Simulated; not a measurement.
Consider a (001) superlattice of 6 layers of CaO and 6 of CdO (both in the rock salt type), in-plane lattice that of CdO strained by +2 %; the cell holds Ca6O12Cd6.

Method: PBE (plane waves to 420 eV, PAW). Scalar-relativistic, without spin–orbit coupling; PBE gaps are too small against experiment. Its k-point mesh 9×9×1, Fermi–Dirac width 0.01 eV.

### Question
Predict its period and gap.

### Answer
```
Property                                                                                Value
----------------------------------------------------------------------  ---------------------
period                                                                                28.40 Å
in-plane lattice vector                                                               3.439 Å
strain of bulk CaO held on this lattice, in plane and along the normal  +0.65 %, then -0.39 %
strain of bulk CdO held on this lattice, in plane and along the normal  +2.00 %, then -2.06 %
PBE gap of the superlattice over the mesh and listed points off it                    0.36 eV
```
